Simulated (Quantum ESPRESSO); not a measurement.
Convergence study of the SCF threshold for La₂O₃ (P3m1, 5 atoms in the cell)

```
CELL_PARAMETERS angstrom
      3.95970     0.00000     0.00000
     -1.97985     3.42920     0.00000
      0.00000     0.00000     6.16065
ATOMIC_POSITIONS crystal
  La 0.33333 0.66667 0.25512
  La 0.66667 0.33333 0.75300
  O  0.00000 0.00000 0.00000
  O  0.33333 0.66667 0.64700
  O  0.66667 0.33333 0.35300
```

Computed with PBE, GBRV 1.5 ultrasoft (PBE) pseudopotentials (plane waves; Quantum ESPRESSO 7.5).

Base settings: ecutwfc = 40 Ry; ecutrho = 200 Ry; occupations = smearing; smearing = fd; degauss = 0.0036749 Ry; potentials = {La: la_pbe_v1.uspp.F.UPF, O: o_pbe_v1.2.uspp.F.UPF}; K_POINTS = automatic 3 3 2 0 0 0; conv_thr = 1e-10 Ry.

The mesh stays at the base's, so the ladder's end is converged at best in this setting alone.

Only quantities that move along the ladder and can be compared are tabulated; the gap is left out on so coarse a mesh.

The count of work is k-points × plane waves × bands × iterations; it is no time. 

The starting cell has typed, rounded lattice constants, without a prior relaxation at this level. Its lattice was rescaled by up to half a per cent. One atom was moved a little off its site on purpose.

| conv_thr | free energy less the last step's (meV/atom) | largest difference of a force vector from the last step's (eV/Å) | count of work / last |
|---|---|---|---|
| 0.0073 Ry | 1.73 | 0.184 | 0.30 |
| 0.00073 Ry | 1.73 | 0.184 | 0.30 |
| 7.3e-05 Ry | 0.05 | 0.010 | 0.45 |
| 7.3e-06 Ry | 0.00 | 0.005 | 0.50 |
| 7.3e-07 Ry | 0.00 | 0.000 | 0.60 |
| 7.3e-08 Ry | 0.00 | 0.000 | 0.65 |
| 7.3e-09 Ry | 0.00 | 0.000 | 0.75 |
| 1e-10 Ry | 0.00 | 0.000 | 0.90 |
| 7.3e-12 Ry | 0.00 | 0.000 | 0.95 |
| 7.3e-14 Ry | 0.00 | 0.000 | 1.0 |

Coarsest conv_thr that holds the free energy within 0.5 meV/atom of the last step, with all finer ones: 7.3e-05 Ry; the step before is off by 1.7 meV/atom.

Coarsest conv_thr that holds the forces within 0.005 eV/Å of the last step, with all finer ones: 7.3e-07 Ry; the step before is off by 0.005 eV/Å.
